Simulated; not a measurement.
Fluorite CoSi2: LDA at its full settings (plane-wave cutoff 520 eV, 18×18×18 k mesh, Fermi–Dirac smearing 0.05 eV, no spin polarisation, scalar-relativistic PAW data made under PBE) and at cheaper ones, in a cell of 3 atoms with Γ-centred meshes.

| level and setting | lattice constant a (Å) | bulk modulus B0 (GPa) |
|---|---|---|
| LDA | 5.274 | 203 |
| LDA (2×2×2 k mesh) | 5.243 | 221 |
| LDA (4×4×4 k mesh) | 5.271 | 204 |

Largest shifts from the full settings: lattice constant a -0.59 % (LDA (2×2×2 k mesh)), against a difference of -1.70 % of the full result from the reference 5.365 Å (measured, room temperature, not corrected to a static lattice; as tabulated in Hegde and Bowen (2014), arXiv:1405.1317); bulk modulus about +9 % (LDA (2×2×2 k mesh)).

The program's density-functional and Hartree–Fock values are scalar-relativistic unless marked +SOC, with PAW data made under PBE.

Run with cheap settings on purpose, which may leave them unconverged: LDA (2×2×2 k mesh), LDA (4×4×4 k mesh).

The program is a quantum-chemistry and plane-wave code.
